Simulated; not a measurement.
Starting structure for Cu on the 1x1 (0001) surface of corundum (cut with top plane Al), one in a 1x1 cell, started at the site 'hollow Al-O-O-O over O at depth 2.3 Å #2'.

Host crystal: corundum, with a band gap (PBE, scalar-relativistic without spin-orbit coupling).

```yaml
crystal:
  lattice:
    - [4.80875, 0.00000, 0.00000]
    - [-2.40438, 4.16450, 0.00000]
    - [0.00000, 0.00000, 27.50000]
  atoms:
    - { symbol: Al, position: [0.66667, 0.33333, 0.37743] }
    - { symbol: O, position: [0.65631, 0.68187, 0.38078] }
    - { symbol: O, position: [0.31813, 0.97443, 0.38078] }
    - { symbol: O, position: [0.02557, 0.34369, 0.38078] }
    - { symbol: Al, position: [0.00000, 0.00000, 0.41229] }
    - { symbol: Al, position: [0.33333, 0.66667, 0.42276] }
    - { symbol: O, position: [0.31288, 0.31024, 0.45957] }
    - { symbol: O, position: [0.99736, 0.68712, 0.45957] }
    - { symbol: O, position: [0.68976, 0.00264, 0.45957] }
    - { symbol: Al, position: [0.66667, 0.33333, 0.49258] }
    - { symbol: Al, position: [0.00000, 0.00000, 0.50742] }
    - { symbol: O, position: [0.97691, 0.33070, 0.54043] }
    - { symbol: O, position: [0.66930, 0.64621, 0.54043] }
    - { symbol: O, position: [0.35379, 0.02309, 0.54043] }
    - { symbol: Al, position: [0.33333, 0.66667, 0.57724] }
    - { symbol: Al, position: [0.66667, 0.33333, 0.58771] }
    - { symbol: O, position: [0.64110, 0.98964, 0.61922] }
    - { symbol: O, position: [0.34854, 0.35890, 0.61922] }
    - { symbol: O, position: [0.01036, 0.65146, 0.61922] }
    - { symbol: Al, position: [0.00000, 0.00000, 0.62257] }
    - { symbol: Cu, position: [0.33821, 0.02931, 0.69820] }
```

These are PBE (plane waves to 420 eV, PAW) values and carry that method's errors.

Set-up: 21 atoms, 6.7 Å thick at the start under the adsorbate (thin: gaps and levels are the slab's own); mesh 6x6x1; 0.01 eV smearing; dipole correction on; 9 atoms held, the rest relaxed; no symmetry held; spin-polarised, no spin-orbit, no U, no dispersion correction. Held atoms (counted from 1): 1, 2, 3, 4, 5, 6, 7, 8, 9.

### Question
Which atoms move most when this structure relaxes, how far, and what energy is gained?

### Answer
the energy falls by 0.50 eV. The run ends with a moment of 1.0 μB a cell, a value that depends on the mesh. At the end it is bonded to Al + O. In PBE this state lies 0.07 eV over the lowest of the starts that converged ('bridge O-O (span 2.6 Å)'). Moves over a fifth of the largest (Å, atoms counted from 1):

```tsv
atom	Δx	Δy	Δz
Cu21	0.56	-0.52	-0.36
Al20	0.05	0.05	0.42
```

Path of the relaxation:

```csv
step,E − E_final (eV),largest force component (eV/Å)
1,0.503,1.308
3,0.250,0.563
4,0.148,0.476
6,0.037,0.577
9,0.003,0.044
11,0.001,0.058
12,0.000,0.066
14,0.000,0.024
```
